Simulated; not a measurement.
Ir3Nb (1 1 0) on silicon (1 1 0) (film strained to the substrate, started from cuts of the bulks and a machine-learned relaxation)

A periodic stack without vacuum, Ir3Nb (1 1 0) on silicon (1 1 0) (film strained to the substrate, started from cuts of the bulks and a machine-learned relaxation): substrate slab Si16, film Nb3Ir11, surface cells [[0, -1], [1, -1]] and [[1, 0], [1, 1]], film strained by -1.4 and -1.4 %, outermost planes Si/Si and Ir/Ir as cut, which need not be the usual terminations and can put a slab off its formula.

The start was prepared with a machine-learned potential, and the result is one local minimum, with the in-plane cell held and forces under 0.04 eV/Å; the film can end far from its bulk form.

Values marked by level come from PBE (plane waves to 420 eV, PAW); r2SCAN (plane waves to 500 eV, PAW). Geometries and values that name no level are of the first. Scalar-relativistic, without spin–orbit coupling; the runs are not spin-polarised; PBE gaps are too small against experiment. Its k-point mesh 10×6×1, Fermi–Dirac width 0.05 eV.

```
Item                                                                                        Value
--------------------------------------------------------------------------------  ---------------
interface area                                                                            21.2 Å²
period                                                                                    24.21 Å
gaps between the outermost planes at the two interfaces                           0.76 and 0.78 Å
Ir–Si contacts across the interfaces within 1.22 times the sum of covalent radii  18, mean 2.54 Å
Nb–Si contacts across the interfaces within 1.22 times the sum of covalent radii   2, mean 2.74 Å
hole barrier (PBE)                                                                        0.23 eV
electron barrier (PBE)                                                                    0.38 eV
hole barrier (r2SCAN on the PBE geometry)                                                 0.30 eV
electron barrier (r2SCAN on the PBE geometry)                                             0.49 eV
```

```xyz
30
Lattice="3.8663 -0.0006 -0.1196 3.8660 5.4693 -0.1683 -0.7908 -2.5309 24.2657" Properties=species:S:1:pos:R:3 pbc="T T T"
Si     2.6019     2.7238     2.1572
Si     4.5314     4.0164     2.5545
Si     0.4775    -0.7535     0.5444
Si     3.9652     1.6756     0.2617
Si     2.6351     2.7786     6.0547
Si     4.5743     4.1315     6.1857
Si     0.6447     0.0656     4.4662
Si     2.5676     1.3690     4.1263
Si     2.7588     2.8478     9.8536
Si     4.7018     4.1564    10.0542
Si     0.7659     0.0621     8.2669
Si     2.6926     1.4115     7.9917
Si     2.9173     2.0857    13.7910
Si     3.2868     4.5158    13.9117
Si     0.8037     0.0756    12.1680
Si     2.7385     1.3584    11.6210
Nb     3.1508     1.6420    16.4883
Ir     3.1444    -1.0558    16.4807
Ir     1.4309     0.2471    14.7718
Ir     4.9298     2.9925    14.9369
Nb     3.2313    -1.0318    19.2449
Ir     3.2312     1.7095    19.2188
Ir     5.1152     3.0530    17.7257
Ir     1.2489     0.3096    17.8961
Nb     3.3109     1.6927    21.9523
Ir     3.3185    -1.0068    22.0048
Ir     1.3482     0.3351    20.6867
Ir     5.2136     3.0784    20.5683
Ir     1.5391    -2.4014    23.5292
Ir     5.0286     0.3273    23.6834
```
